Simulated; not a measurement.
The reference is NiO in the rock salt structure (space group Fm-3m, No. 225; a = 4.1886 Å; ferromagnetic). Axes: x, y, z lie along the cube axes.

Computed with r2SCAN/PAW, no SOC.

Strains are applied to the cell and any free atomic positions relax; under biaxial strain the out-of-plane vector relaxes too; under stress the whole cell relaxes.

One change was made to it. Results:

| quantity | base | after |
|---|---|---|
| smallest direct gap | 1.71 eV | 1.54 eV |
| volume per atom | 9.19 Å³ | 9.27 Å³ |

**Question.** What was done to the base?
(A) uniaxial stress, 5 GPa tension along z
(B) isotropic strain −0.79 %
(C) biaxial strain −1.60 %, plane normal [001], relaxed out of plane

**Answer.** A, uniaxial stress, 5 GPa tension along z. For comparison, the smallest direct gap in the other runs: biaxial strain −1.60 %, plane normal [001], relaxed out of plane gives 1.45 eV; isotropic strain −0.79 % gives 1.68 eV.

Beyond what the load breaks, stability against distortions was not tested. No Hubbard U is applied and the magnetic state is the run's own (NiO ferromagnetic); other magnetic orders, which need larger cells, were not tried and can change the gap. A gap here joins edges of opposite spin (a spin-flip gap). In its common phase, real NiO is an antiferromagnetic insulator at low temperature.
